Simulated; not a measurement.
## zinc-blende InP (0 0 1) on germanium (0 0 1) (film strained to the substrate, started from cuts of the bulks and a machine-learned relaxation; metallic at this level, with no gap by band count; slabs Ge12 and In4P4)

A periodic stack without vacuum, zinc-blende InP (0 0 1) on germanium (0 0 1) (film strained to the substrate, started from cuts of the bulks and a machine-learned relaxation; metallic at this level, with no gap by band count; slabs Ge12 and In4P4): substrate slab Ge12, film In4P4, surface cells [[1, 0], [1, 1]] and [[1, 0], [1, 1]], film strained by -3.4 and -3.4 %, outermost planes Ge/Ge and P/In as cut, which need not be the usual terminations.

The start was prepared with a machine-learned potential, and the result is one local minimum, with the in-plane cell held and forces under 0.04 eV/Å; the film can end far from its bulk form.

Calculation: PBE (plane waves to 420 eV, PAW). Spin–orbit coupling is left out; PBE gaps are too small against experiment. Its k-point mesh 6×6×1, Fermi–Dirac width 0.05 eV.

- interface area: 16.6 Å²
- period: 30.22 Å
- heights between the nearest atoms of the two slabs at the two interfaces: 1.34 and 1.73 Å
- Ge–In contacts across the interfaces within 1.22 times the sum of covalent radii: 2, mean 2.80 Å
- Ge–P contacts across the interfaces within 1.22 times the sum of covalent radii: 2, mean 2.45 Å
- two interfaces: unlike (Ge–P bonds at one, Ge–In at the other)
- spin-polarised check at this geometry: falls back to no moment
- slope of the mean potential energy in the substrate: -1.5 MV/cm × e

```xyz
20
Lattice="4.0673 0.0065 -0.2140 0.0060 4.0660 0.2384 -0.6089 2.1528 30.4724" Properties=species:S:1:pos:R:3 pbc="T T T"
Ge     3.1461     5.1697     2.5304
Ge     1.0382     5.2543     1.1738
Ge     1.3105     2.9635     5.3981
Ge     3.2698     3.0521     3.8559
Ge     3.4955     4.8298     8.2799
Ge     1.3859     4.9122     6.9503
Ge     1.6140     2.6237    11.1379
Ge     3.5708     2.7126     9.5933
Ge     3.7974     4.4897    14.0228
Ge     1.6876     4.5728    12.6893
Ge     1.9451     2.2842    16.8737
Ge     3.9045     2.3726    15.3279
In     1.5262     1.7731    23.3085
In    -0.4016     4.0494    20.3127
In     1.1594     1.4112    29.5206
In    -0.3008     3.6241    26.6116
P      1.6267     3.8977    21.8578
P      1.7554     0.1707    18.1042
P      1.8117     3.5345    28.0891
P     -0.4211     1.6810    24.9595
```
